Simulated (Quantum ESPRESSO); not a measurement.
Worked example: self-consistent single point of Zr₂Al₃Zn (R-3m, 6 atoms in the cell) in Quantum ESPRESSO.

Method of the run: PBEsol, PseudoDojo standard norm-conserving (PBESOL) pseudopotentials (plane waves; Quantum ESPRESSO).

```
CELL_PARAMETERS angstrom
      2.65322    -1.53184     4.24746
      0.00000     3.06368     4.24746
     -2.65322    -1.53184     4.24746
ATOMIC_POSITIONS crystal
  Zr 0.62451 0.62451 0.62451
  Zr 0.37549 0.37549 0.37549
  Al 0.00000 0.50000 0.00000
  Al 0.00000 0.00000 0.50000
  Al 0.50000 0.00000 0.00000
  Zn 0.00000 0.00000 0.00000
```

Reference input (self-consistent single point, DFT, PBEsol, plane waves, PseudoDojo standard norm-conserving (PBESOL) pseudopotentials): ecutwfc = 85 Ry; occupations = smearing; smearing = marzari-vanderbilt; degauss = 0.0099958 Ry; potentials = {Zr: Zr.upf, Al: Al.upf, Zn: Zn.upf}; K_POINTS = automatic 5 5 5 0 0 0; conv_thr = 1e-10 Ry; mixing_beta = 0.3. This run's input differs from it in these lines:

```diff
@@ -17,3 +17,3 @@
     smearing = 'marzari-vanderbilt',
-    degauss = 0.0099958,
+    degauss = 0.0036749,
 /
```

The program printed (abridged):

```
     Self-consistent Calculation

     iteration #  1     ecut=    85.00 Ry     beta= 0.30

     Threshold (ethr) on eigenvalues was too large:
     Diagonalizing with lowered threshold

     total energy              =    -634.33115728 Ry
     estimated scf accuracy    <       0.25428438 Ry

     iteration #  2     ecut=    85.00 Ry     beta= 0.30

     total energy              =    -634.37598039 Ry
     estimated scf accuracy    <       0.02528670 Ry

     iteration #  3     ecut=    85.00 Ry     beta= 0.30

     total energy              =    -634.37462417 Ry
     estimated scf accuracy    <       0.00908055 Ry

   [... 9 blocks of this kind left out ...]

     iteration # 13     ecut=    85.00 Ry     beta= 0.30

     total energy              =    -634.37525730 Ry
     estimated scf accuracy    <          1.2E-10 Ry

     iteration # 14     ecut=    85.00 Ry     beta= 0.30
     End of self-consistent calculation

     the Fermi energy is    11.9974 ev

!    total energy              =    -634.37525730 Ry
     estimated scf accuracy    <          9.2E-11 Ry
     smearing contrib. (-TS)   =       0.00003979 Ry
     internal energy E=F+TS    =    -634.37529709 Ry

     convergence has been achieved in  14 iterations

     Forces acting on atoms (cartesian axes, Ry/au):

     atom    1 type  1   force =     0.00000000    0.00000000    0.00116179
     atom    2 type  1   force =    -0.00000000   -0.00000000   -0.00116179
     atom    3 type  2   force =     0.00000000   -0.00000000    0.00000000
     atom    4 type  2   force =     0.00000000   -0.00000000    0.00000000
     atom    5 type  2   force =     0.00000000    0.00000000   -0.00000000
     atom    6 type  3   force =     0.00000000    0.00000000    0.00000000

     Total force =     0.001643     Total SCF correction =     0.000003

          total   stress  (Ry/bohr**3)                   (kbar)     P=      -20.50
  -0.00012773   0.00000000   0.00000000          -18.79        0.00        0.00
   0.00000000  -0.00012773  -0.00000000            0.00      -18.79       -0.00
  -0.00000000  -0.00000000  -0.00016270           -0.00       -0.00      -23.93

   JOB DONE.
```

The run converged in 14 iterations. Against the reference run the free energy stays essentially unchanged (within 1 meV/atom), the pressure hardly changes (-2.08 to -2.05 GPa) and the largest force goes from 0.007 to 0.030 eV/Å. Both runs use the same 5×5×5 k-mesh, and in a metal a narrower smearing needs a denser one, so the change in force may come from k-point sampling; the smaller width isn't thereby the more accurate setting. The full log also holds: “c_bands:  1 eigenvalues not converged”.

The starting cell comes from a database of computed structures (which also holds hypothetical and non-ambient phases and stackings), without a prior relaxation at this level.

Cost on one core of a shared machine: roughly 2 min.
